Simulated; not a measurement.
Band offsets of CdTe less CdSe at a (001) junction, both in the zinc blende type (CdSe held in this type, which need not be the stable form) on the lattice of CdTe, plain interfaces, from a 16/4 superlattice relaxed at PBE. Every level ran on that geometry; hybrids on coarser meshes.

Levels used, each named beside its values: PBE (plane waves to 420 eV, PAW); HSE06 (plane waves to 420 eV, PAW). Geometries and values that name no level are of the first. No spin–orbit coupling; with elements this heavy it can move edges by tenths of an eV. Its k-point mesh 5×5×1, Fermi–Dirac width 0.01 eV. HSE06 ran on meshes of its own (4×4×4, 4×4×3, 4×4×1); its edges and gaps are taken over the mesh and over extra points off it, mostly where PBE has its edges.

| level | valence offset (eV) | conduction offset (eV) | alignment |
|---|---|---|---|
| PBE | +0.10 | +0.54 | – |
| HSE06 edges, PBE line-up | ? | ? | – |
| HSE06 | ? | ? | – |

Problem. What belongs in the gaps?

Solution. 
- HSE06 edges, PBE line-up, valence offset (eV): +0.17
- HSE06 edges, PBE line-up, conduction offset (eV): +0.57
- HSE06, valence offset (eV): +0.23
- HSE06, conduction offset (eV): +0.63

Against the last row, PBE's valence offset differs by -0.13 eV and its conduction offset by -0.09 eV (PBE less that row).
